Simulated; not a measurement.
Consider a periodic stack without vacuum, MoP (0 0 1) on silicon (0 0 1) (film strained to the substrate, faces as cut): substrate slab Si36, film Mo15P15, surface cells [[0, -1], [3, 1]] and [[1, -1], [3, 2]], film strained by -2.6 and +1.2 %, faces Si/Si and P/Mo as cut (like faces can put a slab off its formula). Its start:

```yaml
crystal:
  lattice:
    - [5.47000, 0.00000, -0.02155]
    - [2.73500, 8.20500, -0.00935]
    - [-0.10690, 2.28308, 26.10076]
  atoms:
    - { symbol: Si, position: [0.97316, 0.97163, 0.07588] }
    - { symbol: Si, position: [0.29616, 0.33266, 0.07500] }
    - { symbol: Si, position: [0.63647, 0.65390, 0.07646] }
    - { symbol: Si, position: [0.11544, 0.16879, 0.03202] }
    - { symbol: Si, position: [0.58652, 0.44255, 0.03410] }
    - { symbol: Si, position: [0.65984, 0.89316, 0.03461] }
    - { symbol: Si, position: [0.48938, 0.95553, 0.18126] }
    - { symbol: Si, position: [0.82467, 0.28885, 0.18102] }
    - { symbol: Si, position: [0.15801, 0.62138, 0.18292] }
    - { symbol: Si, position: [0.64524, 0.13769, 0.12770] }
    - { symbol: Si, position: [0.98001, 0.47605, 0.12935] }
    - { symbol: Si, position: [0.31283, 0.79878, 0.12971] }
    - { symbol: Si, position: [0.01004, 0.92645, 0.28660] }
    - { symbol: Si, position: [0.34413, 0.25874, 0.28655] }
    - { symbol: Si, position: [0.67691, 0.59239, 0.28673] }
    - { symbol: Si, position: [0.16682, 0.10766, 0.23371] }
    - { symbol: Si, position: [0.50225, 0.43938, 0.23433] }
    - { symbol: Si, position: [0.83270, 0.77502, 0.23442] }
    - { symbol: Si, position: [0.52880, 0.89680, 0.39138] }
    - { symbol: Si, position: [0.86194, 0.23045, 0.39140] }
    - { symbol: Si, position: [0.19596, 0.56298, 0.39140] }
    - { symbol: Si, position: [0.68629, 0.07801, 0.33901] }
    - { symbol: Si, position: [0.01995, 0.41119, 0.33903] }
    - { symbol: Si, position: [0.35231, 0.74477, 0.33901] }
    - { symbol: Si, position: [0.04734, 0.86710, 0.49507] }
    - { symbol: Si, position: [0.37663, 0.20559, 0.49651] }
    - { symbol: Si, position: [0.71376, 0.53378, 0.49756] }
    - { symbol: Si, position: [0.20426, 0.05053, 0.44367] }
    - { symbol: Si, position: [0.53850, 0.38332, 0.44423] }
    - { symbol: Si, position: [0.87091, 0.71366, 0.44375] }
    - { symbol: Si, position: [0.55613, 0.84752, 0.60231] }
    - { symbol: Si, position: [0.93332, 0.14645, 0.59565] }
    - { symbol: Si, position: [0.16725, 0.56780, 0.61031] }
    - { symbol: Si, position: [0.71865, 0.01622, 0.54593] }
    - { symbol: Si, position: [0.05680, 0.35951, 0.55113] }
    - { symbol: Si, position: [0.38657, 0.69073, 0.54904] }
    - { symbol: Mo, position: [0.96558, 0.95670, 0.72079] }
    - { symbol: Mo, position: [0.36727, 0.15299, 0.72236] }
    - { symbol: Mo, position: [0.76827, 0.35830, 0.72512] }
    - { symbol: Mo, position: [0.16877, 0.55718, 0.72278] }
    - { symbol: Mo, position: [0.56455, 0.75929, 0.71697] }
    - { symbol: P, position: [0.67873, 0.19296, 0.66273] }
    - { symbol: P, position: [0.09104, 0.36711, 0.66306] }
    - { symbol: P, position: [0.50675, 0.56287, 0.66078] }
    - { symbol: P, position: [0.90349, 0.77248, 0.65721] }
    - { symbol: P, position: [0.26334, 0.99382, 0.65429] }
    - { symbol: Mo, position: [0.99816, 0.90894, 0.84611] }
    - { symbol: Mo, position: [0.39315, 0.11364, 0.84390] }
    - { symbol: Mo, position: [0.78165, 0.32984, 0.84410] }
    - { symbol: Mo, position: [0.17974, 0.53462, 0.84686] }
    - { symbol: Mo, position: [0.59884, 0.72081, 0.84898] }
    - { symbol: P, position: [0.71916, 0.13422, 0.78462] }
    - { symbol: P, position: [0.12006, 0.34071, 0.78555] }
    - { symbol: P, position: [0.50951, 0.54969, 0.78445] }
    - { symbol: P, position: [0.90422, 0.74050, 0.78263] }
    - { symbol: P, position: [0.31743, 0.93103, 0.78302] }
    - { symbol: Mo, position: [0.01288, 0.91155, 0.97505] }
    - { symbol: Mo, position: [0.41849, 0.08677, 0.96255] }
    - { symbol: Mo, position: [0.79809, 0.28981, 0.96150] }
    - { symbol: Mo, position: [0.20648, 0.45496, 0.97517] }
    - { symbol: Mo, position: [0.61246, 0.68546, 0.97450] }
    - { symbol: P, position: [0.74929, 0.09799, 0.90343] }
    - { symbol: P, position: [0.13580, 0.30819, 0.90307] }
    - { symbol: P, position: [0.51640, 0.51366, 0.90870] }
    - { symbol: P, position: [0.95019, 0.70215, 0.91728] }
    - { symbol: P, position: [0.33749, 0.89829, 0.90885] }
```

The start was prepared with a machine-learned potential, and the result is one local minimum, with the in-plane cell held and forces under 0.04 eV/Å; the film can end far from its bulk form.

These are PBE (plane waves to 420 eV, PAW) values and carry that method's errors. Spin–orbit coupling is left out; the runs are not spin-polarised; PBE gaps are too small against experiment. Its k-point mesh 5×3×1, Fermi–Dirac width 0.05 eV.

Q: Predict the relaxed interface.

A: 
| Item | Value |
|---|---|
| interface area | 44.9 Å² |
| period | 26.36 Å |
| gaps between the outermost planes at the two interfaces | 1.43 and 1.61 Å |
| Mo–Si contacts across the interfaces within 1.22 times the sum of covalent radii | 12, mean 2.69 Å |
| P–Si contacts across the interfaces within 1.22 times the sum of covalent radii | 7, mean 2.37 Å |
| estimate of the barrier | withheld, since the two interfaces are unlike |
| slope of the mean potential energy in the substrate | -1.2 MV/cm × e |
